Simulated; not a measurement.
Input:

```
CELL_PARAMETERS angstrom
      0.00000     2.07416     2.07416
      2.09470     0.00000     2.07416
      2.09470     2.07416     0.00000
ATOMIC_POSITIONS crystal
  Ag 0.00000 0.00000 0.00000
```

No spin polarisation.

Computed with PBE, PAW, 420 eV (no spin-orbit coupling). Settings: 27×27×27 k-points, 0.1 eV Fermi–Dirac smearing.

### Question
Predict the stress, band gap and space group.

### Answer
- Stress (xx, yy, zz, yz, xz, xy; compression positive): (-1.1, -0.8, -0.8, 0.0, 0.0, 0.0) GPa
- Band gap: zero
- Space group: I4/mmm (No. 139)

The cells carry an imposed strain or load. No phonon test of stability was made. The cell was made from Ag in the fcc (Cu type) structure (space group Fm-3m, No. 225) by this change: uniaxial strain ε_xx = +0.99 %.
